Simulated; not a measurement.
## Pressure series in V5Si3

Take V$_{5}$Si$_{3}$ (space group I4/mcm, No. 140; a = 9.309 Å, c = 4.677 Å) as the base.

Cell and atoms are relaxed at each pressure.

Level of theory: Kohn–Sham DFT with the PBEsol functional, run with PAW and 420 eV plane waves, spin-orbit coupling left out.

```tsv
P (GPa)	V (Å³/atom)
-1.99	12.791
-0.99	12.728
0.29	12.649
0.70	12.624
1.50	12.576
2.99	12.490
5.00	12.378
7.50	12.246
10.00	12.120
```

Question: Fit a third-order Birch–Murnaghan equation of state.

Answer: Least squares on P(V) = (3B₀/2)[(V₀/V)^(7/3) − (V₀/V)^(5/3)]·[1 + (3/4)(B₀′ − 4)((V₀/V)^(2/3) − 1)] gives V₀ = 12.67 Å³/atom, B₀ = 207 GPa and B₀′ = 4.1.

Load acts through the strain it causes; cell and atoms are relaxed under it. No phonon test of stability was made. Competing high-pressure phases were not computed. Seeded moments were not kept for the base. The final runs are not spin-polarised.
